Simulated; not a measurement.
Consider the energy of the reaction as written. Reaction: 2 Te (P3₁21) + Pt (fcc) → cell A. A negative value means that the right-hand side lies lower.

Cell A: a layer of PtTe2 (P-3m1), 3 atoms, hexagonal cell of 4.05 Å (14.2 Å²), symmetry P-3m1, 2.7 Å thick under 16 Å of vacuum, in-plane vectors held at the crystal's; planes from bottom to top: Te | Pt | Te; all atoms within 0.5 Å of the crystal's sites, so no reconstruction; spin state with PBE: run without spin, k-point mesh 8×8×1.
```yaml
crystal:
  lattice:
    - [4.05286, 0.00000, 0.00000]
    - [-2.02643, 3.50988, 0.00000]
    - [0.00000, 0.00000, 18.53549]
  atoms:
    - { symbol: Te, position: [0.66667, 0.33333, 0.42623] }
    - { symbol: Pt, position: [0.00000, 0.00000, 0.50000] }
    - { symbol: Te, position: [0.33333, 0.66667, 0.57377] }
```

Reference: Te (P3₁21), 3 atoms in the cell; metallic (partly filled levels) with PBE, k-point mesh 12×12×6 on the run's own vectors. Conventional cell: a = 4.3164 Å, b = 4.3164 Å, c = 5.9666 Å, α = 90.00°, β = 90.00°, γ = 120.00°.

Reference: Pt (fcc, Fm-3m), 1 atom in the cell, k-point mesh 26×26×26 on the run's own vectors. Conventional cell: a = b = c = 3.9302 Å, α = β = γ = 90.00°.

Computed with an electronic-structure code (plane waves, PAW), the program's default PAW set, cutoff 420 eV. The structures are at rest with PBE+D3(BJ), within the held lattices; other levels are single points on them. HSE06 runs on coarser k-point meshes, mended by the PBE difference between the two meshes. Some cells are metallic or hold partly filled levels, where a hybrid on a coarse mesh is less sure. Neutral cells; Fermi-Dirac smearing of at most 0.10 eV in the solids, energies taken to zero width. The lattices are those relaxed with PBE+D3(BJ), so at other levels the solids can be strained, which adds to the spread. A dispersion term (D3(BJ), or D4 for r2SCAN) was computed beside these levels and is taken off wherever the name lacks it. Static lattices, no vibrational contributions. The runs are scalar-relativistic, without spin-orbit coupling. The state moves with the level: Te (P3₁21) is free of partly filled levels with HSE06 but metallic or partly filled with PBE.

Predict the value from PBE+D3(BJ).

-0.45 eV, for 2 Te (P3₁21) + Pt (fcc) → cell A.

What do the other levels give, and how wide is the spread?


```json
[
 {"Level": "PBE", "value (eV)": "-1.13", "less PBE+D3(BJ)": "-0.68"},
 {"Level": "HSE06", "value (eV)": "-1.53", "less PBE+D3(BJ)": "-1.08"}
]
```

The levels span 1.08 eV, from HSE06 (-1.53) to PBE+D3(BJ) (-0.45).

The program is an electronic-structure code.
